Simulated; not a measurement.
```
CELL_PARAMETERS angstrom
     -1.57236     1.57236     2.22391
      1.57236    -1.57236     2.22391
      1.57236     1.57236    -2.22391
ATOMIC_POSITIONS crystal
  Na 0.00000 0.00000 0.00000
```

Calculation: PBEsol, DFPT electron-phonon coupling, linearised Boltzmann equation (plane waves, PAW, scalar-relativistic). Condition of this run: hydrostatic pressure 10 GPa (the target of the relaxation). How the cell was made: relaxed with this functional, without spin-orbit coupling, then loaded as said.

### Question
Estimate the phonon-limited resistivity at 273 K, by direction if it differs.

### Answer
1.17 μΩ·cm.

### Question
And the electrons' mean free path at that temperature?

### Answer
88 nm, weighted by the current that each state carries. Wires not much wider than this gain resistivity from their walls.

A metal at this level (no band gap). Only scattering by harmonic phonons is included (no impurities, grain boundaries, electron-electron scattering or thermal expansion). Spin-orbit coupling is left out. Halving the electron mesh (24x24x24) moves the resistivity by up to 5 % at 273 K, the mean free path by up to 3 %. Smearing 0.20 eV; phonons on a 6x6x6 q mesh, which this run doesn't test.

Na under load (space group Fm-3m) is not the form stable at room temperature and pressure; it is a metastable, high-pressure, high- or low-temperature or hypothetical form.
